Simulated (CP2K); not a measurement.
CP2K run on a single layer of MoS2 with vacuum along c (P-6m2, 3 atoms in the cell): self-consistent single point.

Method of the run: PBEsol, GPW, DZVP-MOLOPT-SR-GTH basis, GTH-PBE potentials (GTH_POTENTIALS) (CP2K).

```xyz
3
Lattice="3.1450 0.0000 0.0000 -1.5725 2.7236 0.0000 0.0000 0.0000 17.1214" Properties=species:S:1:pos:R:3 pbc="T T T"
Mo     0.0000     0.0000     0.0000
S      0.0000     1.8157     1.5322
S      0.0000     1.8157    15.5892
```

Reference input (self-consistent single point, DFT LDA (Pade form), GPW, DZVP-MOLOPT-SR-GTH basis, GTH-PADE potentials (GTH_POTENTIALS)): CUTOFF = 500 Ry; REL_CUTOFF = 50 Ry; KPOINTS/SCHEME = MACDONALD 6 6 1 0.08333333333 0.08333333333 0; XC_FUNCTIONAL = PADE; Mo/BASIS_SET = DZVP-MOLOPT-SR-GTH-q14; Mo/POTENTIAL = GTH-PADE-q14; S/BASIS_SET = DZVP-MOLOPT-SR-GTH-q6; S/POTENTIAL = GTH-PADE-q6; METHOD = GPW; EPS_DEFAULT = 1e-11; NGRIDS = 5; SCF_GUESS = ATOMIC. This run's input differs from it in these lines:

```diff
@@ -39,3 +39,6 @@
     &XC
-      &XC_FUNCTIONAL PADE
+      &XC_FUNCTIONAL
+        &PBE
+          PARAMETRIZATION PBESOL
+        &END PBE
       &END XC_FUNCTIONAL
@@ -72,3 +75,3 @@
       BASIS_SET DZVP-MOLOPT-SR-GTH-q14
-      POTENTIAL GTH-PADE-q14
+      POTENTIAL GTH-PBE-q14
     &END KIND
@@ -76,3 +79,3 @@
       BASIS_SET DZVP-MOLOPT-SR-GTH-q6
-      POTENTIAL GTH-PADE-q6
+      POTENTIAL GTH-PBE-q6
     &END KIND
```

The program printed (abridged):

```
 SCF WAVEFUNCTION OPTIMIZATION

  Step     Update method      Time    Convergence         Total energy    Change
     1 NoMix/Diag. 0.20E+00      -     2.13776535       -89.0024717170 -8.90E+01
     2 Broy./Diag. 0.20E+00      -     0.09613551       -90.4833185957 -1.48E+00
     3 Broy./Diag. 0.20E+00      -     0.14507038       -89.5733773406  9.10E-01
     4 Broy./Diag. 0.20E+00      -     0.04331745       -88.6796241706  8.94E-01
     5 Broy./Diag. 0.20E+00      -     0.02090103       -88.7482937743 -6.87E-02
     6 Broy./Diag. 0.20E+00      -     0.00858766       -88.5566505655  1.92E-01
   [... 15 lines left out ...]
    22 Broy./Diag. 0.20E+00      -     0.00000352       -88.6240858416 -1.00E-05
    23 Broy./Diag. 0.20E+00      -     0.00000387       -88.6240864938 -6.52E-07
    24 Broy./Diag. 0.20E+00      -     0.00000118       -88.6240885296 -2.04E-06
    25 Broy./Diag. 0.20E+00      -     0.00000077       -88.6240922742 -3.74E-06
  *** SCF run converged in    25 steps ***

  Overlap energy of the core charge distribution:               0.00000000000905
  Self energy of the core charge distribution:               -176.94184945816679
  Core Hamiltonian energy:                                     39.88047162495047
  Hartree energy:                                              60.78155106898799
  Exchange-correlation energy:                                -12.34426550999713

  Total energy:                                               -88.62409227421641

 ENERGY| Total FORCE_EVAL ( QS ) energy [hartree]            -88.624089635706241

 FORCES| Atomic forces [hartree/bohr]
 FORCES|   Atom     x               y               z               |f|
 FORCES|      1 -6.69620675E-07  3.70399475E-07  1.87322878E-09   7.65239262E-07
   [... lines left out ...]

 STRESS| Analytical stress tensor [bar]
 STRESS|                        x                   y                   z
 STRESS|      x        9.26556170544E+03  -1.03378379122E-01  -1.14224397222E-08
 STRESS|      y       -1.03378379122E-01   9.26552257355E+03  -2.12144466237E-03
 STRESS|      z       -1.14224397222E-08  -2.12144466237E-03   2.40275085860E+04
 STRESS| 1/3 Trace                                             1.41861976217E+04
```

The run converged in 25 iterations. Against the reference run the pressure (averaged over the whole cell with its vacuum, so it depends on the cell's height) goes from 0.50 to 1.42 GPa, the largest force goes from 0.443 to 0.718 eV/Å and the gap on the mesh hardly changes (1.605 to 1.600 eV).

The starting cell comes from a database of computed structures (which also holds hypothetical and non-ambient phases and stackings), without a prior relaxation at this level. Its lattice was rescaled by a random factor within 2.5 % of one. Values carry the incompleteness of an atom-centred basis. The potentials were made for another functional than the one used.

Cost on one core of a shared machine: roughly 80 s.
